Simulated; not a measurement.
A user runs the unnamed code on a sheet of TiS2 (3 atoms in the cell) and asks whether the run is sound. The aim is a self-consistent single point with DFT, PBE, plane waves, PAW files.

Cell that was meant: a = 3.3833 Å, b = 3.3833 Å, c = 16.7837 Å, α = 90.00°, β = 90.00°, γ = 120.00°.

Part of the input:

Unnamed-code input:
```yaml
    - { symbol: S, position_ang: [-0.000001, 1.953378, 9.783710] }
    - { symbol: S, position_ang: [1.691676, 0.976687, 6.999997] }
basis:
  ecutwfc: 145.0
kpoints:
  mp_grid:
    grid: [6, 6, 1]
```

Output, abridged:

```
   [... lines left out ...]
Bands: 16, of which v1, the nominal top of the filled ones, is band 12 counted from 1 (11 counted from 0)
Symmetry: 12 space group operations
Space group: P-3m1 (ITA 164), of the structure as read, at distance tolerance 5.5e-5 Å
k-points: 7 of 36
Initial density: superposition of atomic densities (neutral atoms: chi_scale 0, normalization atom)
Initial wavefunctions: pseudopotential atomic-orbital guess
Eigensolver: davidson
Functional: x = pbe(κ = 0.804, μ = 0.2195149727645171), c = pbe(β = 0.06672455060314922)
SCF iter   1: F=—  HF=-4292.428664 eV  |F-HF|=—  |Δ(HF+E_count)|=         —  Δρ=9.92e-2  dr2=1.56e1  ethr=3.10e-3  ⟨swp⟩=8.4  Hψ=761  notcnv=0
all-band conjugate gradients solve this SCF's bands
preconditioner: auto → none
SCF iter   2: F=—  HF=-4287.708765 eV  |F-HF|=—  |Δ(HF+E_count)|=    4.72e0  S|Δr|=    0.00e0  Δρ=5.91e-2  dr2=1.69e1  ethr=3.10e-3  ⟨swp⟩=4.0  Hψ=382  notcnv=0
   [... lines left out ...]
SCF iter   7: F=—  HF=-4285.348377 eV  |F-HF|=—  |Δ(HF+E_count)|=   1.61e-4  S|Δr|=    0.00e0  Δρ=7.96e-5  dr2=1.50e-5  ethr=2.91e-7  ⟨swp⟩=2.3  Hψ=176  notcnv=0
SCF iter   8: F=—  HF=-4285.348377 eV  |F-HF|=—  |Δ(HF+E_count)|=   1.70e-7  S|Δr|=    0.00e0  Δρ=1.16e-5  dr2=2.19e-7  ethr=6.24e-8  ⟨swp⟩=2.1  Hψ=164  notcnv=0
SCF iter   9: F=-4285.348377 eV  HF=-4285.348377 eV  |F-HF|=1.54e-10  |Δ(HF+E_count)|=   2.64e-8  S|Δr|=    0.00e0  Δρ=2.15e-6  dr2=1.02e-8  ethr=4.17e-10  ⟨swp⟩=7.0  Hψ=604  notcnv=0
SCF 1 converged in 9 iterations: F = -4285.348377 eV  dr2 = 1.02e-8
Stability not checked (fill_not_monotonic)
Free energy (F): -4285.348377 eV
Internal energy: -4285.348200 eV  (E = F + TS)
E sigma→0 (E₀):  -4285.348333 eV
Entropy (-TS):   -0.000177 eV (-0.059 meV/atom)
Fermi energy:    -1.152811 eV
--- Forces (eV/Å), atoms counted from 1 ---
  atom   1  Ti     0.00000000     0.00000000     0.00000000
  atom   2  S      0.00000000    -0.00000000     0.35510880
  atom   3  S      0.00000000     0.00000000    -0.35510880
--- Stress (GPa, compression-positive) ---
        2.832352      -0.000000      -0.000000
       -0.000000       2.832352       0.000000
       -0.000000       0.000000       0.395004
  P = ⅓ Tr σ = 2.0199 GPa (20.199 kbar)
  The stress holds the Pulay correction. Without it, at fixed plane waves, as pw.x and ABINIT print it: P = -62.5973 GPa
```

Task: Is this run sound? If not, what is wrong?

Result: The run is not sound. The fault is a basis or grid far too coarse for these potentials. The error of an incomplete plane-wave basis or grid does not cancel at such settings. To fix it, restore the cutoff that the potentials need and check convergence. The run converged in 9 iterations without an error; against the sound input the free energy goes up by 7.43 eV/atom and the largest force goes from 0.529 to 0.355 eV/Å.

An input that runs soundly differs in these lines (not the only fix; some lines may just follow from the change or write a value another way):
```diff
-  ecutwfc: 145.0
+  ecutwfc: 420.0
```

With that input, the run converged in 10 iterations: free energy E − TS (on the zero of these files) -4307.6373 eV; Fermi level (on the code's own zero) -1.03 eV; pressure averaged over the cell with its vacuum 1.33 GPa; largest force (vector length) 0.529 eV/Å (DFT, PBE, plane waves, PAW files).

On the sound input: the starting cell was generated: these elements placed on a structure prototype, without a prior relaxation; it need not be a known phase or ordering of this composition. Its lattice was rescaled in the plane by a random factor within 2.5 % of one. Spin polarisation is off, so a magnetic state, if there is one, cannot be reached.
